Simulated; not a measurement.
The structure below was relaxed with plane-wave PAW DFT at the r2SCAN+rVV10 level (unnamed code 500 eV), no spin-orbit coupling.

```yaml
crystal:
  lattice:
    - [3.00820, 0.00000, 0.00000]
    - [-1.50410, 2.60518, 0.00000]
    - [0.00000, 0.00000, 3.82774]
  atoms:
    - { symbol: Ga, position: [0.00000, 0.00000, 0.00000] }
    - { symbol: O, position: [0.66667, 0.33333, 0.24504] }
    - { symbol: O, position: [0.33333, 0.66667, 0.75496] }
```

Find the space group and the Wyckoff positions.

Space group P-3m1 (No. 164); a = b = 3.008 Å, c = 3.828 Å, α = β = 90.00°, γ = 120.00°

| atom | site | symmetry | x | y | z |
|---|---|---|---|---|---|
| Ga | 1a | -3m. | 0.0000 | 0.0000 | 0.0000 |
| O | 2d | 3m. | 0.6667 | 0.3333 | 0.2450 |

Describe the coordination.

The crystal has 3 atoms in its conventional cell. Lattice parameters: a = b = 3.0082 Å, c = 3.8277 Å, α = β = 90.00°, γ = 120.00°. Ga is surrounded by 6 O at 1.974 Å (octahedral). O has 3 Ga at 1.974 Å (trigonal pyramidal). (Neighbours: up to the widest gap in distance over summed covalent radii, below 1.35, at either atom; cation-cation and far metal-metal contacts left out.)

Swap products start from the parent's structure and symmetry; they can be hypothetical, and stability was not tested. Run without spin polarisation: GaO2 (odd electron count).
